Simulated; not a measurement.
We look at the energy of one form of Sb over another. The value is E(A) − E(B), in meV per atom.

A: Sb (I-43m), 4 atoms in the cell; this is a structure built by hand that this text hasn't matched to a measured one, k-point mesh 8×8×8 on the run's own vectors.
```
CELL_PARAMETERS angstrom
     -3.30057     3.30057     3.30057
      3.30057    -3.30057     3.30057
      3.30057     3.30057    -3.30057
ATOMIC_POSITIONS crystal
  Sb 0.00000 0.00000 0.69011
  Sb 0.69011 0.00000 0.00000
  Sb 0.00000 0.69011 0.00000
  Sb 0.30989 0.30989 0.30989
```

B: Sb (R-3m), 2 atoms in the cell, k-point mesh 10×10×10 on the run's own vectors.
```
CELL_PARAMETERS angstrom
     -2.16203     3.74474     0.00000
     -4.32406     0.00000     0.00000
     -2.16203     1.24825     3.68326
ATOMIC_POSITIONS crystal
  Sb 0.26387 0.26387 0.20838
  Sb 0.73613 0.73613 0.79162
```

Computed with an electronic-structure code (plane waves, PAW), the program's default PAW set, cutoff 420 eV, 500 eV for r2SCAN. The structures are at rest with PBE+D3(BJ); other levels are single points on them. Neutral cells; Fermi-Dirac smearing of at most 0.05 eV in the solids, energies taken to zero width. The lattices are those relaxed with PBE+D3(BJ), so at other levels the solids can be strained, which adds to the spread. A dispersion term (D3(BJ), or D4 for r2SCAN) was computed beside these levels and is taken off wherever the name lacks it. Nuclei at rest; no vibrational terms. Spin-orbit coupling is left out. No phonons were computed, so the higher form may be unstable once its symmetry is let go.

Task: What value does r2SCAN+D4 give?

Result: 315 meV/atom for A less B, so Sb (R-3m) (B) lies lower.

Task: What do the other levels give, and how wide is the spread?

Result: 
```csv
Method,value (meV/atom),less r2SCAN+D4
PBE,255,-60
PBE+D3(BJ),354,39
```

The levels shown span 99 meV/atom, from PBE (255) to PBE+D3(BJ) (354).

The program is a quantum-chemistry and plane-wave code.
